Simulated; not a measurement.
Time series of an NVE run of TiC (rock salt; ideal stoichiometry), cell Ti32C32, started from the crystal [in the run: it stayed crystalline; density 4.84 g/cm³]. These are PBE (plane waves, PAW) values and carry that method's errors. Free energies are counted from the first row's. On the run's last frame a denser k-mesh moved the forces by 0.099 eV/Å rms, the static pressure by -0.27 GPa and the free energy by -16 meV/atom, which is about how far such values are converged.

```json
[
 {"t (fs)": "0.0", "F − F0 (eV)": "0.000", "E_kin (eV)": "2.565", "P (GPa)": "-0.25"},
 {"t (fs)": "105.0", "F − F0 (eV)": "0.088", "E_kin (eV)": "2.479", "P (GPa)": "-0.38"},
 {"t (fs)": "210.0", "F − F0 (eV)": "0.394", "E_kin (eV)": "2.173", "P (GPa)": "-0.26"},
 {"t (fs)": "315.0", "F − F0 (eV)": "-0.028", "E_kin (eV)": "2.594", "P (GPa)": "-0.57"},
 {"t (fs)": "420.0", "F − F0 (eV)": "0.192", "E_kin (eV)": "2.375", "P (GPa)": "-0.31"},
 {"t (fs)": "525.0", "F − F0 (eV)": "0.074", "E_kin (eV)": "2.492", "P (GPa)": "-0.28"},
 {"t (fs)": "630.0", "F − F0 (eV)": "0.372", "E_kin (eV)": "2.196", "P (GPa)": "-0.16"},
 {"t (fs)": "735.0", "F − F0 (eV)": "0.227", "E_kin (eV)": "2.341", "P (GPa)": "-0.35"},
 {"t (fs)": "840.0", "F − F0 (eV)": "0.187", "E_kin (eV)": "2.380", "P (GPa)": "-0.27"},
 {"t (fs)": "945.0", "F − F0 (eV)": "0.054", "E_kin (eV)": "2.513", "P (GPa)": "-0.46"},
 {"t (fs)": "1050.0", "F − F0 (eV)": "0.467", "E_kin (eV)": "2.102", "P (GPa)": "-0.06"},
 {"t (fs)": "1155.0", "F − F0 (eV)": "-0.023", "E_kin (eV)": "2.590", "P (GPa)": "-0.44"},
 {"t (fs)": "1260.0", "F − F0 (eV)": "0.306", "E_kin (eV)": "2.261", "P (GPa)": "-0.03"},
 {"t (fs)": "1365.0", "F − F0 (eV)": "0.186", "E_kin (eV)": "2.382", "P (GPa)": "-0.09"},
 {"t (fs)": "1470.0", "F − F0 (eV)": "0.094", "E_kin (eV)": "2.473", "P (GPa)": "-0.04"},
 {"t (fs)": "1575.0", "F − F0 (eV)": "0.427", "E_kin (eV)": "2.142", "P (GPa)": "-0.07"},
 {"t (fs)": "1680.0", "F − F0 (eV)": "0.347", "E_kin (eV)": "2.222", "P (GPa)": "-0.10"},
 {"t (fs)": "1785.0", "F − F0 (eV)": "0.003", "E_kin (eV)": "2.564", "P (GPa)": "-0.24"},
 {"t (fs)": "1890.0", "F − F0 (eV)": "0.232", "E_kin (eV)": "2.336", "P (GPa)": "-0.27"},
 {"t (fs)": "1995.0", "F − F0 (eV)": "0.171", "E_kin (eV)": "2.397", "P (GPa)": "-0.31"},
 {"t (fs)": "2100.0", "F − F0 (eV)": "-0.010", "E_kin (eV)": "2.577", "P (GPa)": "-0.31"},
 {"t (fs)": "2205.0", "F − F0 (eV)": "0.136", "E_kin (eV)": "2.432", "P (GPa)": "-0.12"},
 {"t (fs)": "2310.0", "F − F0 (eV)": "0.376", "E_kin (eV)": "2.192", "P (GPa)": "-0.08"},
 {"t (fs)": "2415.0", "F − F0 (eV)": "0.025", "E_kin (eV)": "2.542", "P (GPa)": "-0.22"},
 {"t (fs)": "2520.0", "F − F0 (eV)": "0.380", "E_kin (eV)": "2.190", "P (GPa)": "-0.04"},
 {"t (fs)": "2625.0", "F − F0 (eV)": "0.031", "E_kin (eV)": "2.537", "P (GPa)": "-0.36"},
 {"t (fs)": "2730.0", "F − F0 (eV)": "0.009", "E_kin (eV)": "2.558", "P (GPa)": "-0.38"},
 {"t (fs)": "2835.0", "F − F0 (eV)": "0.546", "E_kin (eV)": "2.024", "P (GPa)": "-0.05"},
 {"t (fs)": "2940.0", "F − F0 (eV)": "0.090", "E_kin (eV)": "2.476", "P (GPa)": "-0.22"},
 {"t (fs)": "3045.0", "F − F0 (eV)": "0.253", "E_kin (eV)": "2.316", "P (GPa)": "-0.20"},
 {"t (fs)": "3150.0", "F − F0 (eV)": "0.134", "E_kin (eV)": "2.434", "P (GPa)": "-0.33"}
]
```

Q: Estimate the mean temperature and pressure of the run and judge its energy conservation.

A: With 3N − 3 = 189 degrees of freedom, T = 2⟨E_kin⟩/((3N − 3)k_B) = 288 K over all steps; mean pressure -0.22 ± 0.02 GPa; F + E_kin drifts by 0.01 meV/atom per ps, negligible against the kinetic energy of 37 meV/atom.
